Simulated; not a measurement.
zinc blende AlN, (001) cell, strained to GaN -1.0% (AlN held in this type, which need not be the stable form; held in plane at the lattice of GaN strained by -1 %): strain +2.27 and +2.27 % in plane, -2.54 % along the normal after relaxing.

```
CELL_PARAMETERS angstrom
      3.18417     0.00000     0.00000
      0.00000     3.18417     0.00000
      0.00000     0.00000     4.29137
ATOMIC_POSITIONS crystal
  Al 0.00000 0.00000 0.00000
  N  0.50000 0.00000 0.25000
  Al 0.50000 0.50000 0.50000
  N  0.00000 0.50000 0.75000
```

Values marked by level come from PBE (plane waves to 420 eV, PAW); r2SCAN (plane waves to 500 eV, PAW); PBE with spin-orbit coupling (plane waves to 420 eV, PAW); HSE06 (plane waves to 420 eV, PAW); HSE06 with spin-orbit coupling (plane waves to 420 eV, PAW). Geometries and values that name no level are of the first. Values not marked SOC have no spin–orbit coupling; PBE gaps are too small against experiment. Its k-point mesh 10×10×7, Fermi–Dirac width 0.01 eV. HSE06 ran on meshes of its own (6×6×5, 5×5×4); its edges and gaps are taken over the mesh and over extra points off it, mostly where PBE has its edges.

All levels ran on one geometry.

| level | mesh | gap (eV) | valence edge over the mean potential (eV) | conduction edge (eV) |
|---|---|---|---|---|
| PBE | 10×10×7 | 3.06 | 3.43 | 6.49 |
| r2SCAN | 10×10×7 | 3.66 | 3.17 | 6.83 |
| HSE06 | 6×6×5 | 4.26 | 2.51 | 6.77 |
| PBE+SOC | 10×10×7 | 3.06 | 3.43 | 6.49 |
| HSE06+SOC | 5×5×4 | 4.26 | 2.51 | 6.77 |
